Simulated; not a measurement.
Start from Nb in the bcc (W type) structure (space group Im-3m, No. 229; a = 3.311 Å; relaxed with 0.1 eV smearing). Axes: x, y, z lie along the cube axes.

(Cell as relaxed with PBE.)

Levels (PAW, earlier PAW set): PBE (420 eV, spin-orbit coupling left out); PBEsol (420 eV, no SOC).

Each level relaxes its own structure.

```tsv
base	PBE	PBEsol
volume per atom	18.16 Å³	17.53 Å³
lattice parameter a	3.311 Å	3.273 Å
band gap	zero	zero
```

One thing is altered: tensor shear ε_xy = −3.44 % (engineering shear γ = -0.0688), atoms relaxed at fixed cell.

| quantity | PBE | PBEsol |
|---|---|---|
| stress (xx, yy, zz, yz, xz, xy; compression positive) | (0.1, 0.1, 0.6, 0.0, 0.0, 1.3) GPa | (0.1, 0.1, 0.7, 0.0, 0.0, 1.3) GPa |
| shortest interatomic distance | 2.802 Å | 2.770 Å |
| energy relative to the base (free energy F) | +4.4 meV/atom | +4.1 meV/atom |

PBE's shortest interatomic distance lies 0.0326 Å above PBEsol's (1.2 %). Neither level is exact; PBEsol is the comparison here, not a measurement.

The cells carry an imposed strain or load. Stability against distortions was not tested. The final runs are not spin-polarised.
